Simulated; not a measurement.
Take SnS₂ in the CdI2 type structure (space group P-3m1, No. 164; a = 3.626 Å, c = 5.574 Å; layered, stacked along the Cartesian z axis) as the base. Axes: x lies along a and z along c of the hexagonal cell.

All numbers come from PBEsol-D3(BJ)/PAW, no spin-orbit coupling.

Strains are applied to the cell and any free atomic positions relax; under biaxial strain the out-of-plane vector relaxes too.

One change was made to it. Results:

The gap character stays indirect, K–Γ (87 % along) → k = (0, 0.455, 1/3) in the run's primitive reciprocal basis; the pressure (mean of the normal stresses, compression positive) goes from zero to -0.54 GPa; the smallest direct gap falls by 0.05 eV, from 1.58 eV to 1.53 eV; the band gap stays essentially unchanged (0.96 eV against 0.97 eV).

Task: Which of these changes matches the shifts?
A) isotropic strain +0.35 %
B) biaxial strain −4.91 %, plane normal [001], relaxed out of plane
C) biaxial strain −2.67 %, plane normal [001], relaxed out of plane
D) biaxial strain +1.06 %, plane normal [001], relaxed out of plane

Result: A, isotropic strain +0.35 %. For comparison, the band gap in the other runs: biaxial strain −4.91 %, plane normal [001], relaxed out of plane gives 1.06 eV; biaxial strain +1.06 %, plane normal [001], relaxed out of plane gives 0.86 eV; biaxial strain −2.67 %, plane normal [001], relaxed out of plane gives 1.19 eV.

Whether these cells are dynamically stable was not tested.
